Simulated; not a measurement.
# Input and output of a self-consistent single point for Ge3N4 (Fd-3m, 14 atoms in the cell) (unnamed code)

Method of the run: PBE0, PAW files made with PBE (plane waves; the unnamed code).

Input:

Unnamed-code input:
```yaml
# Ge3N4
crystal:
  lattice:
    - [0.000000, 4.053592, 4.053592]
    - [4.053592, 0.000000, 4.053592]
    - [4.053592, 4.053592, 0.000000]
  atoms:
    - { symbol: Ge, position: [0.625000, 0.625000, 0.625000] }
    - { symbol: Ge, position: [0.125000, 0.625000, 0.625000] }
    - { symbol: Ge, position: [0.625000, 0.625000, 0.125000] }
    - { symbol: Ge, position: [0.625000, 0.125000, 0.625000] }
    - { symbol: Ge, position: [0.000000, 0.000000, 0.000000] }
    - { symbol: Ge, position: [0.250000, 0.250000, 0.250000] }
    - { symbol: N, position: [0.383160, 0.850520, 0.383160] }
    - { symbol: N, position: [0.866840, 0.866840, 0.866840] }
    - { symbol: N, position: [0.850520, 0.383160, 0.383160] }
    - { symbol: N, position: [0.866840, 0.866840, 0.399480] }
    - { symbol: N, position: [0.383160, 0.383160, 0.850520] }
    - { symbol: N, position: [0.399480, 0.866840, 0.866840] }
    - { symbol: N, position: [0.383160, 0.383160, 0.383160] }
    - { symbol: N, position: [0.866840, 0.399480, 0.866840] }
basis:
  ecutwfc: 420.0 eV
kpoints:
  mp_grid: { grid: [3, 3, 3] }
hamiltonian:
  xc: pbe0
  pseudopotentials: { paw: { folder: ./paw }, kind: paw }
scf:
  occupations: { method: gaussian, width: 0.01 eV }
output:
  forces: true
  eigenvalues: true
  stress: true
```

Log, with long lists cut:

```
WARN output.stress: scf.convergence.dr2_threshold = 1e-7 eV (the SCF's general default) is looser than the 1.4e-9 eV advised for a printed stress (1e-10 eV for …
WARN output.stress: scf.exx.energy_threshold = 1e-6 eV is looser than the 1.4e-7 eV advised for a stress under a hybrid functional (1e-8 eV for each atom of …
WARN dft: RAYON_NUM_THREADS=1 ignored (pool sized by the plan → 1); use --threads N
Pseudopotentials: kind: paw
Pseudopotential: Ge, paw, valence charge 14
Pseudopotential: N, paw, valence charge 5
Crystal: 14 atoms, lattice volume = 133.214 Å³
Basis set: ecut = 420 eV, 2637 PW (Γ), exchange–correlation on 80×80×80 points (8 copies of the dense FFT grid, shifted against one another)
Bands: 76, of which v1, the nominal top of the filled ones, is band 62 counted from 1 (61 counted from 0)
Symmetry: 48 space group operations
Space group: Fd-3m (ITA 227), of the structure as read, at distance tolerance 5.1e-5 Å
k-points: 4 of 27
PAW frozen core: Ge, regenerated for the run's functional, and the local potential with it
PAW frozen core: N, regenerated for the run's functional, and the local potential with it
Initial density: superposition of atomic densities (chi_scale 0.1, normalization cell, long waves kept (reshape's long-wave potential 0.00 eV rms))
Initial wavefunctions: pseudopotential atomic-orbital guess
Eigensolver: davidson
Functional: x = pbe(κ = 0.804, μ = 0.2195149727645171), c = pbe(β = 0.06672455060314922), warm-up for x = 0.75 pbe(κ = 0.804, μ = 0.2195149727645171) + 0.25 exact, c = pbe(β = 0.06672455060314922)
   [... inner SCF lines left out ...]
SCF 1 stopped early in 5 iterations: F = -28839.971274 eV  dr2 = 8.66e-5
Functional: x = 0.75 pbe(κ = 0.804, μ = 0.2195149727645171) + 0.25 exact, c = pbe(β = 0.06672455060314922)
Exchange kernel: α = 0.2500, full range, Wigner–Seitz truncation, v(0) = 8138.0692 eV·Å³, q-mesh 3×3×3, nearest image of the exchange supercell L = 17.20 Å, …
SCF 2 stopped early in 7 iterations: F = -28845.921405 eV  dr2 = 7.12e-6
hybrid outer 1: dexx = +7.232e-2 eV, tail = 3.51e-4 eV
Exchange kernel: α = 0.2500, full range, Wigner–Seitz truncation, v(0) = 8138.0692 eV·Å³, q-mesh 3×3×3, nearest image of the exchange supercell L = 17.20 Å, …
SCF 3 converged in 6 iterations: F = -28845.921437 eV  dr2 = 9.72e-10
hybrid outer 2: dexx = +3.064e-6 eV, tail = 1.42e-7 eV, Δε = 3.91e-3 eV (about 1.21e-4 eV left of the loop's levels), ΔF = 1.04e-3 eV/Å (tail 4.43e-4)
Exchange kernel: α = 0.2500, full range, Wigner–Seitz truncation, v(0) = 8138.0692 eV·Å³, q-mesh 3×3×3, nearest image of the exchange supercell L = 17.20 Å, …
SCF 4 converged in 2 iterations: F = -28845.921437 eV  dr2 = 1.41e-9
hybrid outer 3: dexx = +3.539e-9 eV, tail = 7.90e-9 eV, Δε = 4.52e-5 eV (about 1.57e-5 eV left of the loop's levels), ΔF = 3.80e-5 eV/Å (tail 1.14e-4)
hybrid SCF converged: 3 outer / 15 inner (+5 warm-up), last move |dexx| = 3.54e-9 eV, tail = 7.90e-9 eV
Stability not checked (fock_operator)
Free energy (F): -28845.921437 eV
Frozen-core exchange: fock
Harris-Foulkes:  -28845.921437 eV  (|F-HF|=2.39e-9)
Internal energy: -28845.921437 eV  (E = F + TS)
E sigma→0 (E₀):  -28845.921437 eV
Fermi energy:    13.744235 eV
--- Per-component energies (eV) ---
  E_band       = -641.857557
  E_kinetic    = 1616.839881
  E_local      = -12223.843697  (includes V_loc(G=0)·N_el)
  E_nonlocal   = 1622.711657
  E_hartree    = 5849.813640
  E_xc         = -700.112050
  E_vxc        = -771.308010  (∫ρ·V_xc dr)
  E_exx        = -492.979674  (= α·E_x^exact, valence–valence)
  E_paw        = -12871.573150  (= ΣΔE_a)
  E_vpaw       = -1599.931840  (= ΣTr[D̂ρ^β])
  E_aug_tail   = 0.007271  (compensation charges beyond the density's cutoff)
  E_ewald      = -11644.194406
  E_core_change = -2.590909  (= ΣΔE_core)
  E_smearing   = -0.000000  (= −TS)
  E_closure    = -0.000000  (closes the sum)
  Σ components = -28845.921437   (vs F -28845.921437, Δ=0.00e0)
--- Forces (eV/Å), atoms counted from 1 ---
  atom   1  Ge     0.00000000     0.00000000    -0.00000000
  atom   2  Ge    -0.00000000     0.00000000     0.00000000
  atom   3  Ge    -0.00000000     0.00000000    -0.00000000
  atom   4  Ge    -0.00000000     0.00000000    -0.00000000
  atom   5  Ge    -0.00000000    -0.00000000     0.00000000
  atom   6  Ge     0.00000000    -0.00000000    -0.00000000
  atom   7  N      0.11499887    -0.11499887     0.11499887
  atom   8  N      0.11499887     0.11499887     0.11499887
  atom   9  N     -0.11499887     0.11499887     0.11499887
  atom  10  N     -0.11499887    -0.11499887     0.11499887
  atom  11  N      0.11499887     0.11499887    -0.11499887
  atom  12  N      0.11499887    -0.11499887    -0.11499887
  atom  13  N     -0.11499887    -0.11499887    -0.11499887
  atom  14  N     -0.11499887     0.11499887    -0.11499887
  max |Σ_I F_I| component: 1.53e-16 eV/Å
--- Stress (GPa, compression-positive) ---
        8.605567       0.000000      -0.000000
       -0.000000       8.605567      -0.000000
       -0.000000      -0.000000       8.605567
  P = ⅓ Tr σ = 8.6056 GPa (86.056 kbar)
  The stress holds the Pulay correction. Without it, at fixed plane waves, as pw.x and ABINIT print it: P = 8.2284 GPa
--- Band table (eV) ---
  k-point 0: bands = ["-15.5610", "-15.5610", "-15.5610", "-15.5447", "-15.5447", "-15.5447", "-15.4374", "-15.4374", "-15.4296", "-15.4296", "-15.2712", "-15.2712", "-15.2712", "-15.1289", "-15.1148", "-15.1148", "-15.0270", "-15.0270", "-15.0270", [...]
  k-point 1: bands = ["-15.5566", "-15.5566", "-15.5557", "-15.5485", "-15.5485", "-15.5469", "-15.4370", "-15.4370", "-15.4303", "-15.4303", "-15.2716", "-15.2240", "-15.2240", "-15.1191", "-15.1191", "-15.0963", "-15.0566", "-15.0566", "-15.0272", [...]
  k-point 2: bands = ["-15.5548", "-15.5548", "-15.5518", "-15.5515", "-15.5515", "-15.5472", "-15.4364", "-15.4357", "-15.4317", "-15.4305", "-15.2356", "-15.2243", "-15.2243", "-15.1519", "-15.0820", "-15.0799", "-15.0673", "-15.0673", "-15.0371", [...]
  k-point 3: bands = ["-15.5585", "-15.5576", "-15.5561", "-15.5487", "-15.5475", "-15.5413", "-15.4354", "-15.4347", "-15.4322", "-15.4320", "-15.2425", "-15.2090", "-15.1714", "-15.1476", "-15.1273", "-15.0942", "-15.0571", "-15.0546", "-15.0366", [...]
```

The run converged, with 20 iterations in all over 4 SCF loops.

The starting cell comes from a database of computed structures (which also holds hypothetical and non-ambient phases and stackings), without a prior relaxation at this level. Its lattice was rescaled by a random factor within 2.5 % of one. With a pressure of about 9 GPa the cell is away from its equilibrium volume at this level. The unnamed code's pressure includes its estimate of the finite-basis (Pulay) stress.

Cost on one core of a shared machine: roughly 80 s.
